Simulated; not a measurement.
These are PBE (plane waves to 420 eV, PAW) values and carry that method's errors.

Plane-averaged electrostatic potential energy along the normal, in eV from the Fermi level, for Cu on the 1x1 (101) (indexed on the two-atom tetragonal cell) surface of TiAl (cut with top plane Al + Ti), one in a 2x1 cell, started at the site 'hollow Al-Ti-Ti over Al at depth 2.4 Å':

(z (Å), V (eV)): (5.20, 4.30); (5.49, 4.30); (5.78, 4.29); (6.07, 4.29); (6.36, 4.27); (6.64, 4.25); (6.93, 4.19); (7.22, 4.08); (7.51, 3.86); (7.80, 3.42); (8.09, 2.58); (8.38, 0.99); (8.67, -2.04); (8.96, -6.28); (9.24, -9.12); (9.53, -10.15); (9.82, -9.44); (10.11, -6.44); (10.40, -2.19); (10.69, -0.44); (10.98, -2.16); (11.27, -6.35); (11.56, -9.34); (11.84, -10.30); (12.13, -9.44); (12.42, -6.42); (12.71, -2.14); (13.00, -0.41); (13.29, -2.07); (13.58, -6.24); (13.87, -9.28); (14.16, -10.29); (14.44, -9.51); (14.73, -6.58); (15.02, -2.34); (15.31, -0.56); (15.60, -2.28); (15.89, -6.29); (16.18, -9.45); (16.47, -10.14); (16.76, -8.92); (17.04, -6.12); (17.33, -2.53); (17.62, -0.36); (17.91, -0.32); (18.20, -0.57); (18.49, -0.26); (18.78, 0.89); (19.07, 2.49); (19.36, 3.34); (19.64, 3.63); (19.93, 3.77); (20.22, 3.84); (20.51, 3.88); (20.80, 3.89); (21.09, 3.90); (21.38, 3.91); (21.67, 3.91); (21.96, 3.91); (22.24, 3.91); (22.53, 3.91); (22.82, 3.91)

Slab: 17 atoms, 7.1 Å thick at the start under the adsorbate (thin: gaps and levels are the slab's own); k 5x6x1, smearing 0.1 eV, dipole-corrected; 8 atoms held, the rest relaxed; symmetry of the start imposed; no spin, no spin-orbit, no U, no dispersion correction. At the end it is bonded to Al + 2 Ti. In PBE this state lies 0.05 eV over the lowest of the starts that converged ('hollow Al-Ti-Ti over Al at depth 4.7 Å').

Q: The surface cell has an area of 27.99 Å². What dipole along the normal does the step between the two vacuum levels imply?

A: the top vacuum level lies 0.39 eV below the bottom one; p = −ε₀ A ΔV (ε₀ = 0.005526 e/(V·Å)) gives 0.06 e·Å a cell.
